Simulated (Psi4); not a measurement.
Psi4 1.11, PBE0/def2-tzvp: tin monoxide ([O]=[Sn]), 2 atoms. The geometry is a generated start, not checked to be a minimum at this level.

```
Property                                                  Result
-------------------------------  -------------------------------
task                                                    gradient
method                                                      pbe0
basis                                                  def2-tzvp
memory                                                      7 GB
scf_type                                            df (default)
guess                             auto, which took SAD (default)
diis_max_vecs                                       10 (default)
scf_initial_accelerator                          adiis (default)
e_convergence                                    1e-08 (default)
d_convergence                                    1e-08 (default)
effective core potentials        those of the basis set, past Kr
basis functions (reference run)                               81
grid points (reference run)                               367070
```

```xyz
2

Sn     0.9014    -0.0180     0.0094
O     -0.9014     0.0180    -0.0094
```

The reference run has dft_radial_points = 200, dft_spherical_points = 974, dft_pruning_scheme = none (default); it is not itself proven converged. Each setting ran once; only counts and results are compared.

Settings tried, all else as in the reference:
- dft_radial_points = 99, dft_spherical_points = 590, dft_pruning_scheme = treutler
- dft_radial_points = 50, dft_spherical_points = 194
- dft_radial_points = 99, dft_spherical_points = 590
- dft_radial_points = 75 (default), dft_spherical_points = 434
- dft_radial_points = 150, dft_spherical_points = 770
- dft_radial_points = 35, dft_spherical_points = 110
- dft_radial_points = 75 (default), dft_spherical_points = 302 (default)
- dft_radial_points = 75 (default), dft_spherical_points = 302 (default), dft_pruning_scheme = treutler
- dft_radial_points = 25, dft_spherical_points = 50

### Question
Which of these stay within 1.0 meV/atom in energy, 10 meV/Å in forces (largest component) of the reference run?

### Answer
Within it: dft_radial_points = 99, dft_spherical_points = 590, dft_pruning_scheme = treutler; dft_radial_points = 99, dft_spherical_points = 590; dft_radial_points = 150, dft_spherical_points = 770; dft_radial_points = 75 (default), dft_spherical_points = 434; dft_radial_points = 75 (default), dft_spherical_points = 302 (default); dft_radial_points = 75 (default), dft_spherical_points = 302 (default), dft_pruning_scheme = treutler. At the edge (between 0.75 and 1.33 times the tolerance): dft_radial_points = 50, dft_spherical_points = 194. Outside: dft_radial_points = 35, dft_spherical_points = 110; dft_radial_points = 25, dft_spherical_points = 50.

```
setting                                                                                                grid points  energy against the reference  difference in forces (largest component)
-----------------------------------------------------------------------------------------------------  -----------  ----------------------------  ----------------------------------------
the reference                                                                                               367070                             —                                         —
dft_radial_points = 99, dft_spherical_points = 590, dft_pruning_scheme = treutler                            84284          under 0.001 meV/atom                                0.13 meV/Å
dft_radial_points = 99, dft_spherical_points = 590                                                          110966          under 0.001 meV/atom                                0.13 meV/Å
dft_radial_points = 150, dft_spherical_points = 770                                                         218171          under 0.001 meV/atom                                0.31 meV/Å
dft_radial_points = 75 (default), dft_spherical_points = 434                                                 62112               +0.014 meV/atom                                0.94 meV/Å
dft_radial_points = 75 (default), dft_spherical_points = 302 (default)                                       43220                +0.11 meV/atom                                 3.4 meV/Å
dft_radial_points = 75 (default), dft_spherical_points = 302 (default), dft_pruning_scheme = treutler        33598                +0.11 meV/atom                                 3.4 meV/Å
dft_radial_points = 50, dft_spherical_points = 194                                                           18662                 −1.2 meV/atom                                 4.6 meV/Å
dft_radial_points = 35, dft_spherical_points = 110                                                            7456                 +1.3 meV/atom                                  33 meV/Å
dft_radial_points = 25, dft_spherical_points = 50                                                             2397                  −21 meV/atom                                 380 meV/Å
```

Total energies are compared; such shifts often cancel in part in energy differences. The gradients leave out the derivatives of the grid weights. Also tried and not ranked: dft_radial_points = 75 (default), dft_spherical_points = 302 (default), dft_pruning_scheme = robust (same energy as a listed run); dft_radial_points = 99, dft_spherical_points = 590, dft_pruning_scheme = robust (same energy as a listed run). The tolerance is a choice made for this comparison.
